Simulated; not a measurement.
Band offsets of BaTiO3 less SrTiO3 at a (001) junction, both in the cubic perovskite type (BaTiO3 held in this type, which need not be the stable form; untilted and non-polar, as the cell's symmetry holds it, where a distortion can lie lower) on the lattice of BaTiO3 strained by +3 %, plain interfaces, from a 4/4 superlattice relaxed at PBE. Every level ran on that geometry; hybrids on coarser meshes.

Levels used, each named beside its values: PBE (plane waves to 420 eV, PAW); r2SCAN (plane waves to 500 eV, PAW); HSE06 (plane waves to 420 eV, PAW); HSE06 with spin-orbit coupling (plane waves to 420 eV, PAW). Geometries and values that name no level are of the first. Values not marked SOC have no spin–orbit coupling; the runs are not spin-polarised; PBE gaps are too small against experiment. Its k-point mesh 6×6×1, Fermi–Dirac width 0.01 eV. HSE06 ran on meshes of its own (5×5×5, 4×4×1, 4×4×5, 4×4×4); its edges and gaps are taken over the mesh and over extra points off it, mostly where PBE has its edges.

```json
[
 {"level": "PBE", "valence offset (eV)": "-0.06", "conduction offset (eV)": "-0.08", "alignment": "–"},
 {"level": "r2SCAN", "valence offset (eV)": "-0.06", "conduction offset (eV)": "-0.10", "alignment": "–"},
 {"level": "HSE06 edges, PBE line-up", "valence offset (eV)": "(withheld)", "conduction offset (eV)": "(withheld)", "alignment": "–"},
 {"level": "HSE06", "valence offset (eV)": "(withheld)", "conduction offset (eV)": "(withheld)", "alignment": "–"},
 {"level": "HSE06+SOC", "valence offset (eV)": "(withheld)", "conduction offset (eV)": "(withheld)", "alignment": "–"}
]
```

Task: What belongs in the gaps?

Result: 
- HSE06 edges, PBE line-up, valence offset (eV): -0.06
- HSE06 edges, PBE line-up, conduction offset (eV): -0.13
- HSE06, valence offset (eV): -0.07
- HSE06, conduction offset (eV): -0.14
- HSE06+SOC, valence offset (eV): -0.07
- HSE06+SOC, conduction offset (eV): -0.14

Against the last row, PBE's valence offset differs by +0.01 eV and its conduction offset by +0.06 eV (PBE less that row).
